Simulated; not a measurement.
YScO3 (P6₃/mmc, No. 194, 10 atoms in the cell; start mp-768479), treated with dielectric-dependent PBEsol hybrid (PAW).

Settings: plane-wave cutoff 460 eV, 9×9×2 k mesh (along the axes of the cell as run), Fermi–Dirac smearing 0.01 eV, exact-exchange fraction 0.232 as found, scalar-relativistic PAW data made under PBE.

Cell (relaxed with PBEsol):

```cif
data_O6Sc2Y2
_chemical_formula_sum 'Y2 Sc2 O6'
_space_group_name_H-M_alt 'P 1'
_space_group_IT_number 1
_cell_length_a 3.54734
_cell_length_b 3.54734
_cell_length_c 12.18800
_cell_angle_alpha 90.000
_cell_angle_beta 90.000
_cell_angle_gamma 120.000
loop_
_space_group_symop_operation_xyz
  'x, y, z'
loop_
_atom_site_label
_atom_site_type_symbol
_atom_site_fract_x
_atom_site_fract_y
_atom_site_fract_z
_atom_site_occupancy
Y1 Y 0.00000 0.00000 0.50000 1
Y2 Y 0.00000 0.00000 0.00000 1
Sc1 Sc 0.66667 0.33333 0.75000 1
Sc2 Sc 0.33333 0.66667 0.25000 1
O1 O 0.66667 0.33333 0.58213 1
O2 O 0.33333 0.66667 0.41787 1
O3 O 0.33333 0.66667 0.08213 1
O4 O 0.66667 0.33333 0.91787 1
O5 O 0.00000 0.00000 0.75000 1
O6 O 0.00000 0.00000 0.25000 1
```

### Question
Predict the band gap and Γ–Γ gap.

### Answer

band gap: 5.44 eV (on the SCF k mesh)
Γ–Γ gap: 6.08 eV

Note: cell and atoms aren't relaxed at this level (largest force component 0.05 eV/Å, pressure -1.7 GPa).

Spin–orbit coupling is not included.

A start named mp-… is a Materials Project structure, which need not be a measured phase.
